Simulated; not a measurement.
Start from SnTe in the rock salt structure (space group Fm-3m, No. 225; a = 6.371 Å).

Method: r2SCAN, no SOC, earlier PAW set.

Before the change:

The width of the top valence band comes out as 3.96 eV.

Now apply this change: the cell is scaled by 1.0105 in all directions, atoms relaxed at fixed cell.

Predict the new width of the top valence band.

The width of the top valence band shrinks by 0.23 eV (3.96 eV → 3.73 eV).

Estimate the effect on the mean gap deformation potential ΔEg/Δln V.

The mean gap deformation potential ΔEg/Δln V is +2.9 eV.

How does this affect the energy relative to the base?

The energy rises by 4.3 meV/atom.

The positive deformation potential belongs to the gap at L without spin-orbit coupling. With that coupling the gap of rock salt SnTe is inverted, and an inverted gap shrinks as the cell expands, so the sign can reverse. The cells carry an imposed strain or load. No phonon test of stability was made. The zero or small gap of SnTe can change with the level of theory.
